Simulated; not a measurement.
Start from HgS in the zinc blende structure (space group F-43m, No. 216; a = 5.876 Å). Axes: x, y, z lie along the cube axes.

The values are results of PBEsol, no SOC, not measurements.

Perturbation: a pure shear with ε_xz = ε_zx = -0.0062, atoms relaxed at fixed cell.

Task: What does the calculation give for the valley order and largest internal atomic displacement after the change?

Result: The valley order (the lowest conduction-band minima on the path, energy above the VBM, named in the base's zone) amounts to Γ 0.01 eV; L along [1-11] 1.46 eV; the largest internal atomic displacement amounts to 0.010 Å.

The unstrained cell has no gap at this level: its filled and empty bands touch at Γ, and the small energy at Γ is the splitting that the shear opens there. Spin-orbit coupling, missing from the scalar runs, can change this splitting strongly with Hg. The cells carry an imposed strain or load. Whether these cells are dynamically stable was not tested. The final runs are not spin-polarised.
